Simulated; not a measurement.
## RbCl, response to strain

The reference is RbCl in the rock salt structure (space group Fm-3m, No. 225; a = 6.698 Å). Axes: x, y, z lie along the cube axes.

Strains are applied to the cell and any free atomic positions relax; under biaxial strain the out-of-plane vector relaxes too.

Computed with PBE, no spin-orbit coupling.

Notes on the quantities. energy relative to the base: free energy F.

```tsv
case	energy relative to the base	electron mass	shortest interatomic distance
base	0 meV/atom	0.44 mₑ (at Γ)	3.349 Å
biaxial strain −3.15 %, plane normal [001], relaxed out of plane	+9.6 meV/atom	0.40 mₑ along k, 0.44 mₑ across (at Γ)	3.243 Å
biaxial strain −2.39 %, plane normal [111], relaxed out of plane	(withheld)	0.43 mₑ (at Γ)	3.323 Å
biaxial strain −2.12 %, plane normal [111], relaxed out of plane	(withheld)	0.43 mₑ (at Γ)	3.326 Å
isotropic strain −5.71 %	+62 meV/atom	0.40 mₑ (at Γ)	3.158 Å
isotropic strain −0.84 %	(withheld)	0.43 mₑ (at Γ)	3.321 Å
isotropic strain −0.58 %	+0.5 meV/atom	0.43 mₑ (at Γ)	3.329 Å
uniaxial strain ε_zz = +0.51 %	+0.1 meV/atom	0.44 mₑ (at Γ)	3.349 Å
uniaxial strain ε_zz = +2.85 %	(withheld)	0.43 mₑ along z, 0.45 mₑ across (at Γ)	3.349 Å
```

Complete the table.


- biaxial strain −2.39 %, plane normal [111], relaxed out of plane, energy relative to the base: +3.0 meV/atom
- biaxial strain −2.12 %, plane normal [111], relaxed out of plane, energy relative to the base: +2.3 meV/atom
- isotropic strain −0.84 %, energy relative to the base: +1.1 meV/atom
- uniaxial strain ε_zz = +2.85 %, energy relative to the base: +2.6 meV/atom

The levels and masses belong to the bands next to the band gap. Masses are band curvatures over ±0.01 Å⁻¹ around the edge. Along k means along the line from Γ to the band edge. Whether these cells are dynamically stable was not tested.
